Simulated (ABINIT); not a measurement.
## One base run on AuCClO (Cmcm, 8 atoms in the cell) and variants with one or two settings moved

```yaml
crystal:
  lattice:
    - [2.23647, -8.34670, 0.00000]
    - [2.23647, 8.34670, 0.00000]
    - [0.00000, 0.00000, 5.58090]
  atoms:
    - { symbol: C, position: [0.87862, 0.12138, 0.25000] }
    - { symbol: C, position: [0.12138, 0.87862, 0.75000] }
    - { symbol: Au, position: [0.76401, 0.23599, 0.25000] }
    - { symbol: Au, position: [0.23599, 0.76401, 0.75000] }
    - { symbol: Cl, position: [0.37192, 0.62808, 0.75000] }
    - { symbol: Cl, position: [0.62808, 0.37192, 0.25000] }
    - { symbol: O, position: [0.94722, 0.05278, 0.25000] }
    - { symbol: O, position: [0.05278, 0.94722, 0.75000] }
```

Base run A: LDA (PW92), PAW (JTH v2.0 LDA PAW) run with ABINIT, self-consistent single point.

Its settings: pseudos = [C.LDA_PW-JTH.xml, Au.LDA_PW-JTH.xml, Cl.LDA_PW-JTH.xml, O.LDA_PW-JTH.xml]; ecut = 26 Ha; pawecutdg = 52 Ha; pawxcdev = 0; ixc = 7; occopt = 1; ngkpt = 3 3 3; nshiftk = 1; shiftk = 0 0 0; potentials = JTH v2.0 LDA PAW; nband = 32; kptopt = 1; nstep = 60; toldfe = 1e-09 Ha.

The starting cell comes from a database of computed structures (which also holds hypothetical and non-ambient phases and stackings), without a prior relaxation at this level. Spin-orbit coupling is off. In the base run, with a pressure of about -4 GPa the cell is away from its equilibrium volume at this level. In the base run, forces exceed 1 eV/Å.

ΔF is the free energy per atom less that of run A. A dash stands where there is no value to compare (another energy zero or no entropy term, no result, no spin, no clean gap, or a mesh too coarse for one). Total energies depend on the potentials, the functional and any Hubbard or dispersion term, so they are compared only between runs that share all of them.

Run A gave: pressure (GPa) -3.92; largest force (eV/Å) 1.379; gap on the mesh (eV) 3.157.

Runs:
- B: pawecutdg: 52 Ha → 104 Ha
- C: pseudos: [C.LDA_PW-JTH.xml, Au.LDA_PW-JTH.xml, Cl.LDA_PW-JTH.xml, O.LDA_PW-JTH.xml] → [C.GGA_PBE-JTH.xml, Au.GGA_PBE-JTH.xml, Cl.GGA_PBE-JTH.xml, O.GGA_PBE-JTH.xml]; ixc: 7 → 23; potentials: JTH v2.0 LDA PAW → JTH v2.0 PBE PAW [Wu-Cohen GGA]
- D: ecut: 26 Ha → 34 Ha; pawecutdg: 52 Ha → 68 Ha
- E: lattice scaled by 0.97
- F: npulayit: default → 10
- G: ecutsm: default → 1 Ha
- H: nnsclo: default → 3

Q: What does run E change against A?

A: The free energy falls by 15.2 meV/atom, the pressure goes from -3.92 to 2.03 GPa, the largest force goes from 1.379 to 3.160 eV/Å and the gap on the mesh goes from 3.157 to 3.146 eV.

Q: What does run D change against A?

A: The free energy drops by 6.4 meV/atom, the pressure moves little (-3.92 to -3.84 GPa), the largest force moves little (1.379 to 1.382 eV/Å) and the gap on the mesh stays at 3.157 eV.

```json
[
 {"run": "A", "ΔF (meV/atom)": "0.00", "pressure (GPa)": "-3.92", "largest force (eV/Å)": "1.379", "gap on the mesh (eV)": "3.157"},
 {"run": "B", "ΔF (meV/atom)": "0.02", "pressure (GPa)": "-3.92", "largest force (eV/Å)": "1.370", "gap on the mesh (eV)": "3.158"},
 {"run": "C", "ΔF (meV/atom)": "–", "pressure (GPa)": "-1.67", "largest force (eV/Å)": "0.865", "gap on the mesh (eV)": "3.209"},
 {"run": "D", "ΔF (meV/atom)": "-6.4", "pressure (GPa)": "-3.84", "largest force (eV/Å)": "1.382", "gap on the mesh (eV)": "3.157"},
 {"run": "E", "ΔF (meV/atom)": "-15.2", "pressure (GPa)": "2.03", "largest force (eV/Å)": "3.160", "gap on the mesh (eV)": "3.146"},
 {"run": "F", "ΔF (meV/atom)": "0.00", "pressure (GPa)": "-3.92", "largest force (eV/Å)": "1.380", "gap on the mesh (eV)": "3.158"},
 {"run": "G", "ΔF (meV/atom)": "0.50", "pressure (GPa)": "-3.80", "largest force (eV/Å)": "1.379", "gap on the mesh (eV)": "3.157"},
 {"run": "H", "ΔF (meV/atom)": "0.00", "pressure (GPa)": "-3.92", "largest force (eV/Å)": "1.379", "gap on the mesh (eV)": "3.157"}
]
```
